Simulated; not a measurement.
Base system: PbI2 in the CdI2 type structure (space group P-3m1, No. 164; a = 4.560 Å, c = 7.056 Å). Axes: x lies along a and z along c of the hexagonal cell.

Level of theory: r2SCAN+rVV10, without spin-orbit coupling, earlier PAW set.

For the base:

- Hole mass = 0.61 mₑ along k, 1.1 mₑ across (at A)
- Band gap = 2.59 eV
- Gap character = direct at A

Modification: biaxial strain −4.70 %, plane normal [001], relaxed out of plane (Cartesian); in-plane vectors clamped, the third vector and the atoms free.

**Question.** How does this affect the in-plane stress, hole mass, band gap and gap character?

**Answer.** The mean in-plane stress (compression positive) comes out as +1.6 GPa; the hole mass changes from 0.61 mₑ along k, 1.1 mₑ across (at A) to 0.37 mₑ along k, 1.2 mₑ across (at A); the band gap grows by 0.127 eV, from 2.59 eV to 2.71 eV; the gap character is still direct at A.

With I and Pb present, leaving out spin-orbit coupling can change the band edges. Effective masses come from finite differences of ±0.01 Å⁻¹. Along k means along the line from Γ to the band edge. No phonon test of stability was made.
